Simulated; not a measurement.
**Al, response to strain**

Start from Al in the fcc (Cu type) structure (space group Fm-3m, No. 225; relaxed with 0.1 eV smearing).

```
Al
1.0
    0.00000     2.00773     2.00773
    2.00773     0.00000     2.00773
    2.00773     2.00773     0.00000
Al
1
Direct
  0.00000   0.00000   0.00000
```

Cartesian axes are those of the cell as printed.

Strains are applied to the cell and any free atomic positions relax.

Computed with PBEsol, no spin-orbit coupling.

Candidates:
(a) uniaxial strain ε_zz = +2.00 %
(b) uniaxial strain ε_zz = +2.50 %
(c) uniaxial strain ε_zz = +1.00 %

Notes on the quantities. energy relative to the base: free energy F.

Question: Order them by energy relative to the base, highest first.

Answer: (b) uniaxial strain ε_zz = +2.50 % (+3.3 meV/atom), (a) uniaxial strain ε_zz = +2.00 % (+2.2 meV/atom), (c) uniaxial strain ε_zz = +1.00 % (+0.6 meV/atom)

No phonon test of stability was made.
